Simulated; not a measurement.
**HfO2, response to strain**

The reference is HfO2 in the fluorite structure (space group Fm-3m, No. 225).

```
HfO2
1.0
    0.00000     2.52945     2.52945
    2.52945     0.00000     2.52945
    2.52945     2.52945     0.00000
Hf O
1 2
Cartesian
  0.00000   0.00000   0.00000
  1.26472   1.26472   1.26472
  3.79417   3.79417   3.79417
```

Cartesian axes are those of the cell as printed.

Strains are applied to the cell and any free atomic positions relax; under biaxial strain the out-of-plane vector relaxes too.

Method: r2SCAN (plane waves to 500 eV, PAW, no spin-orbit coupling), earlier PAW set.

Candidates:
(a) tensor shear ε_yz = −3.62 %
(b) uniaxial strain ε_zz = −1.43 %
(c) uniaxial strain ε_yy = +3.74 %
(d) strain tensor (xx, yy, zz, yz, xz, xy) = (+1.28, −0.32, +0.49, +0.39, −1.09, +1.29) %
(e) biaxial strain −3.31 %, plane normal [001], relaxed out of plane

Before the change:

| Item | Value |
|---|---|
| Band gap | 4.30 eV |

Task: Order them by band gap, lowest first.

Result: (c) uniaxial strain ε_yy = +3.74 % (3.93 eV), (e) biaxial strain −3.31 %, plane normal [001], relaxed out of plane (3.95 eV), (d) strain tensor (xx, yy, zz, yz, xz, xy) = (+1.28, −0.32, +0.49, +0.39, −1.09, +1.29) % (4.17 eV), (b) uniaxial strain ε_zz = −1.43 % (4.23 eV), (a) tensor shear ε_yz = −3.62 % (4.31 eV)

Spin-orbit coupling, missing from the scalar runs, can matter with Hf. No phonon test of stability was made. This is not the structure that HfO2 has at room temperature and ambient pressure.

The program is an electronic-structure code.
